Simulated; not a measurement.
We consider KNbO₃ (model structure, started from the tetragonal perovskite type, P4mm, No. 99, 5 atoms in the cell; like a known high-temperature phase), described by LDA (plane waves, PAW).

Numerical settings: plane-wave cutoff 520 eV, 8×8×8 k mesh, Fermi–Dirac smearing 0.01 eV, no spin polarisation, scalar-relativistic PAW data made under PBE.

Cell (relaxed at this level):

KNbO3 is modelled in the tetragonal space group P4mm (No. 99), Pearson symbol tP5. Conventional cell: a = b = 3.9429 Å, c = 3.9950 Å, α = β = γ = 90.00°. Nb on 1b has 1 O at 1.874 Å and 4 O at 1.976 Å and 1 O at 2.121 Å (octahedral). K on 1a is coordinated by 12 O at 2.748–2.866 Å (cuboctahedral). O1 on 1b is coordinated by 1 Nb at 1.874 Å and 1 Nb at 2.121 Å and 4 K at 2.789 Å (octahedral). O2 on 2c sees 2 Nb at 1.976 Å and 4 K at 2.748–2.866 Å (octahedral). (Neighbours: up to the widest gap in distance over summed covalent radii, below 1.35, at either atom; cation-cation and far metal-metal contacts left out.)

Question: Estimate the band gap and smallest direct gap on the k points sampled that the calculation returns.

Answer: 
* **band gap**: 1.58 eV
* **smallest direct gap on the k points sampled**: 2.42 eV

Note: held by symmetry at 0 K, a high-temperature phase can be a saddle point.

Spin–orbit coupling is not included.

A model structure was made by putting elements into a prototype or built by hand; here it ended with the formula and space group of a phase in our tables.
